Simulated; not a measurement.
Band offset of Si/ZnSe (110) on ZnSe by the potential line-up, from a (110) superlattice of 7 layers of Si and 7 of ZnSe (both in the zinc blende type), in-plane lattice that of ZnSe; the cell holds Si14Zn7Se7. Offsets are the edge of ZnSe less that of Si.

Values marked by level come from PBE (plane waves to 420 eV, PAW); HSE06 (plane waves to 420 eV, PAW). Geometries and values that name no level are of the first. No spin–orbit coupling; PBE gaps are too small against experiment. Its k-point mesh 6×4×1, Fermi–Dirac width 0.01 eV. HSE06 ran on meshes of its own (5×4×5); its edges and gaps are taken over the mesh and over extra points off it, mostly where PBE has its edges.

```
quantity (eV)                                           Si   ZnSe
---------------------------------------------------  -----  -----
valence edge over the bulk's mean potential (HSE06)  4.008  0.737
conduction edge over the same (HSE06)                4.858  2.991
```

In the superlattice the mean electrostatic potential energy in ZnSe lies +1.913 eV against that in Si (PBE).

Task: Work out the offsets.

Result: Valence: 0.737 − (4.008) + (+1.913) = -1.36 eV. Conduction: 2.991 − (4.858) + (+1.913) = +0.05 eV.
